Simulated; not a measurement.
Start from KNbO3 in the cubic perovskite structure (space group Pm-3m, No. 221; a = 3.986 Å). Axes: x, y, z lie along the cube axes.

Perturbation: tensor shear ε_yz = +3.64 % (engineering shear γ = 0.0728); the atoms relax in the strained cell.

Levels (PAW): PBEsol (420 eV, no spin-orbit coupling); r2SCAN (500 eV, without spin-orbit coupling); HSE06 (420 eV, no spin-orbit coupling).

One geometry, relaxed with PBEsol, under each level:

```json
[
 {"level": "PBEsol", "band gap": "1.36 eV", "lowest conduction level above the VBM at special points": "Γ 1.36 eV; Z 1.57 eV; S 1.57 eV; C₀ 4.02 eV", "pressure": "2.0 kbar"},
 {"level": "r2SCAN", "band gap": "[?]", "lowest conduction level above the VBM at special points": "[?]", "pressure": "[?]"},
 {"level": "HSE06", "band gap": "2.67 eV", "lowest conduction level above the VBM at special points": "Γ 2.67 eV; Z 2.88 eV; S 2.89 eV", "pressure": "–"}
]
```

### Question
Give the withheld r2SCAN results.

### Answer

- r2SCAN, band gap: 1.79 eV
- r2SCAN, lowest conduction level above the VBM at special points: Γ 1.79 eV; Z 1.99 eV; S 2.00 eV; C₀ 4.39 eV
- r2SCAN, pressure: 16.8 kbar

Single points use the geometry relaxed with PBEsol. Their cutoffs differ, which shifts pressures a little. HSE06 was sampled on its mesh, a few special points and the semilocal edge points, so its gap is an upper bound. No phonon test of stability was made. Many cubic perovskites are stable only at high temperature; tilts and polar distortions were not tested. This is not the structure that KNbO3 has at room temperature and ambient pressure. Labels are those of the standard path for the cell's own space group.
